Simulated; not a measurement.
# A computed series for AlSb: response to strain

Base system: AlSb in the zinc blende structure (space group F-43m, No. 216; a = 6.2255 Å). Axes: x, y, z lie along the cube axes.

Strains are applied to the cell and any free atomic positions relax; under biaxial strain the out-of-plane vector relaxes too; under stress the whole cell relaxes.

Method: PBE, scalar-relativistic without spin-orbit coupling.

Notes on the quantities. pressure: mean of the normal stresses, compression positive.

| case | space group | electron mass | pressure | volume per atom |
|---|---|---|---|---|
| base | F-43m (No. 216) | 1.6 mₑ along k, 0.11 mₑ across (at L) | -0.01 GPa | 30.16 Å³ |
| biaxial strain +4.28 %, plane normal [001], relaxed out of plane | I-4m2 (No. 119) | 0.051 mₑ out of plane, 0.063 mₑ in plane (at Γ) | -1.97 GPa | 31.44 Å³ |
| isotropic strain −2.07 % | F-43m (No. 216) | 2.9 mₑ along k, 0.23 mₑ across (off the special points) | 3.55 GPa | 28.33 Å³ |
| uniaxial strain ε_yy = −1.06 % | I-4m2 (No. 119) | 1.1 mₑ along k, 0.22 mₑ across (off the special points) | 0.53 GPa | 29.84 Å³ |
| uniaxial stress, 8 GPa compression along z | I-4m2 (No. 119) | – | – | 22.69 Å³ |
| tensor shear ε_yz = +1.20 % | Imm2 (No. 44) | 1.6 mₑ along k, 0.11 mₑ across (at L) | 0.00 GPa | 30.16 Å³ |

With Sb present, leaving out spin-orbit coupling can change the band edges. The levels and masses belong to the bands next to the band gap. Masses are band curvatures over ±0.01 Å⁻¹ around the edge. Along k means along the line from Γ to the band edge. Stability under load was not tested beyond the relaxation. The final runs are not spin-polarised. Under uniaxial stress, 8 GPa compression along z the cell changed shape so far that it is another structure. Labels are those of the standard path for the cell's own space group.
